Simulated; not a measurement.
Cell and atoms of amorphous Si₂₄O₅₀Ce: The frame is taken from the quench, at a set temperature of 300 K (mean kinetic temperature of the stretch 339 K), run with the CHGNet potential and a short-range wall. O atoms were pushed apart under 1.9 Å during the dynamics, to hinder bonds among them. The volume is set by the preparation, not predicted. It is a model cell: composition and starting density were chosen by hand, and all elements were melted together. The stretch lasted under a few ps.

```
CELL_PARAMETERS angstrom
     10.42157     0.00000     0.00000
      0.00000    10.42157     0.00000
      0.00000     0.00000    10.42157
ATOMIC_POSITIONS crystal
  Si 0.23614 0.11282 0.93342
  Si 0.95708 0.05938 0.99502
  Si 0.60837 0.89895 0.91163
  Si 0.07548 0.17559 0.51153
  Si 0.62009 0.79543 0.16843
  Si 0.74779 0.54026 0.21057
  Si 0.71815 0.15425 0.86314
  Si 0.17468 0.97240 0.68368
  Si 0.62640 0.74057 0.67115
  Si 0.01586 0.49908 0.22978
  Si 0.63879 0.17134 0.56884
  Si 0.71355 0.33760 0.38601
  Si 0.38376 0.83354 0.50969
  Si 0.34303 0.40779 0.88530
  Si 0.60942 0.98166 0.36031
  Si 0.82095 0.63571 0.67460
  Si 0.36663 0.86131 0.04115
  Si 0.50257 0.21356 0.23951
  Si 0.60255 0.36522 0.01711
  Si 0.00358 0.79350 0.85987
  Si 0.94557 0.20320 0.24494
  Si 0.36459 0.23992 0.45835
  Si 0.01741 0.46451 0.53858
  Si 0.17885 0.62359 0.02328
  O  0.09078 0.13172 0.98630
  O  0.51222 0.25625 0.09614
  O  0.63009 0.05458 0.93514
  O  0.33203 0.71158 0.43774
  O  0.37661 0.42509 0.73662
  O  0.36149 0.20390 0.30203
  O  0.89888 0.71487 0.77939
  O  0.13995 0.52803 0.61109
  O  0.10701 0.84539 0.75580
  O  0.28562 0.73160 0.04145
  O  0.46850 0.83507 0.15958
  O  0.68085 0.30312 0.90298
  O  0.88922 0.51814 0.60573
  O  0.63789 0.64730 0.19312
  O  0.24263 0.04911 0.79368
  O  0.37125 0.39511 0.45530
  O  0.68309 0.83615 0.03390
  O  0.91199 0.08520 0.13721
  O  0.86971 0.11983 0.88470
  O  0.67427 0.60555 0.73477
  O  0.22787 0.50899 0.92731
  O  0.57240 0.32691 0.32175
  O  0.45924 0.85691 0.91094
  O  0.13696 0.56223 0.15635
  O  0.48257 0.18906 0.54286
  O  0.28923 0.99924 0.04081
  O  0.47876 0.93056 0.44214
  O  0.03945 0.14876 0.35774
  O  0.95361 0.91164 0.95345
  O  0.67716 0.13054 0.71133
  O  0.70803 0.43662 0.10429
  O  0.75655 0.73793 0.56729
  O  0.99694 0.34306 0.18481
  O  0.65406 0.85346 0.77175
  O  0.27482 0.91517 0.58178
  O  0.56707 0.07567 0.24341
  O  0.29807 0.25876 0.93293
  O  0.05738 0.68931 0.95897
  O  0.05904 0.05186 0.61560
  O  0.70953 0.30754 0.53845
  O  0.69084 0.05830 0.47035
  O  0.47723 0.44869 0.95721
  O  0.47765 0.75772 0.62880
  O  0.23036 0.17847 0.51849
  O  0.74442 0.49373 0.36144
  O  0.68399 0.86278 0.29124
  O  0.01078 0.30768 0.55611
  O  0.80428 0.23365 0.30906
  O  0.89348 0.58221 0.19038
  O  0.02695 0.49565 0.38608
  Ce 0.34855 0.54708 0.57949
```

Method: PBE, scalar-relativistic without spin-orbit coupling (plane waves to 420 eV, PAW). Sampling: the zone centre alone; Fermi-Dirac width 0.01 eV; collinear spin, started from moments on atoms; no Hubbard U, moments started parallel, and no other order was tried (the moments died out).

### Question
What static pressure (without the ions' kinetic part) does the frame have on this sampling and cutoff?

### Answer
2.93 GPa

### Question
List the forces that the calculation returns.

### Answer

```tsv
atom	Fx	Fy	Fz
Si1	0.35	0.54	1.78
Si2	0.19	-0.50	-1.06
Si3	0.14	0.74	0.19
Si4	0.66	-1.56	-0.33
Si5	-1.06	0.50	-0.39
Si6	-1.19	0.58	0.91
Si7	0.69	1.07	-1.86
Si8	-1.80	-2.17	-0.55
Si9	0.90	1.03	-1.08
Si10	0.88	-2.18	0.54
Si11	-0.67	-0.75	0.40
Si12	0.61	1.38	-1.15
Si13	0.75	0.16	1.08
Si14	-0.41	-0.62	1.90
Si15	-0.95	-0.58	0.93
Si16	-0.43	0.29	-1.06
Si17	1.20	0.34	-0.25
Si18	-0.38	0.63	0.16
Si19	-3.65	0.22	0.53
Si20	0.23	0.90	0.32
Si21	-0.66	0.29	-0.47
Si22	-1.90	-0.02	-0.66
Si23	1.51	0.12	0.29
Si24	0.47	-0.82	-1.29
O25	1.51	0.45	-0.59
O26	1.20	1.25	-2.21
O27	-1.13	-1.68	0.72
O28	-0.43	-1.17	-0.17
O29	-0.10	-0.33	-0.57
O30	-0.39	-0.38	0.93
O31	-0.15	-0.15	0.18
O32	0.61	-0.16	-0.48
O33	0.50	0.65	-0.30
O34	-0.14	0.28	0.15
O35	-0.49	0.46	0.23
O36	1.06	-1.62	-1.16
O37	-0.33	-0.15	0.28
O38	0.16	-0.98	0.12
O39	1.24	1.19	0.77
O40	-0.57	0.55	0.44
O41	0.64	-0.14	-0.89
O42	-0.29	1.63	2.92
O43	-1.98	1.69	-1.03
O44	-0.26	-1.09	0.53
O45	0.67	-0.31	-0.03
O46	0.37	-0.51	0.37
O47	-1.00	0.31	0.60
O48	-0.17	-0.72	1.61
O49	1.21	-0.78	0.78
O50	0.40	0.30	-0.69
O51	1.55	0.80	-1.44
O52	-0.15	-0.18	0.69
O53	0.41	-1.69	-0.41
O54	0.28	0.44	0.57
O55	-0.18	-0.74	-0.47
O56	-1.35	0.28	0.88
O57	0.03	0.00	0.38
O58	0.68	0.97	0.46
O59	0.15	-0.05	0.02
O60	0.82	-1.25	0.74
O61	0.19	-0.12	-0.65
O62	-0.41	-0.09	-0.12
O63	-0.93	1.19	-1.18
O64	0.04	0.07	-0.28
O65	-0.18	0.03	0.07
O66	1.30	-0.15	0.72
O67	-0.47	-0.50	-0.75
O68	1.89	1.17	-0.43
O69	-0.05	-1.80	-0.01
O70	0.31	1.13	1.18
O71	-0.40	0.13	0.27
O72	0.19	0.75	0.19
O73	-0.08	0.99	-0.88
O74	0.21	0.22	-0.55
Ce75	-1.50	0.23	-0.39
```
(forces in eV/Å)
